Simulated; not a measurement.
```yaml
crystal:
  lattice:
    - [4.69629, 0.00000, 0.00000]
    - [-2.34815, 4.06711, 0.00000]
    - [0.00000, 0.00000, 23.09463]
  atoms:
    - { symbol: Sn, position: [0.00000, 0.00000, 0.99976] }
    - { symbol: Sn, position: [0.00000, 0.00000, 0.12524] }
    - { symbol: Sn, position: [0.66667, 0.33333, 0.16685] }
    - { symbol: Sn, position: [0.66667, 0.33333, 0.29122] }
    - { symbol: Sn, position: [0.33333, 0.66667, 0.33288] }
    - { symbol: Sn, position: [0.33333, 0.66667, 0.45820] }
    - { symbol: Sn, position: [0.66667, 0.33333, 0.49992] }
    - { symbol: Sn, position: [0.66667, 0.33333, 0.62508] }
    - { symbol: Sn, position: [0.33333, 0.66667, 0.66680] }
    - { symbol: Sn, position: [0.33333, 0.66667, 0.79212] }
    - { symbol: Sn, position: [0.66667, 0.33333, 0.83378] }
    - { symbol: Sn, position: [0.66667, 0.33333, 0.95815] }
```

The numbers are results of PBE (plane waves to 420 eV, PAW), not measurements. No spin–orbit coupling. Its k-point mesh 12×12×2, Fermi–Dirac width 0.01 eV.

Q: Which polytype is this, and how does it compare with the cubic form?

A: Sn 6H (hchhhc), stacking ACBCBC, hexagonality 67 %, space group P-6m2 (a stacking that need not occur in nature); +11.0 meV/atom against 3C, layer spacing over a = 0.8196 (ideal 0.8165), PBE gap 0.00 eV.
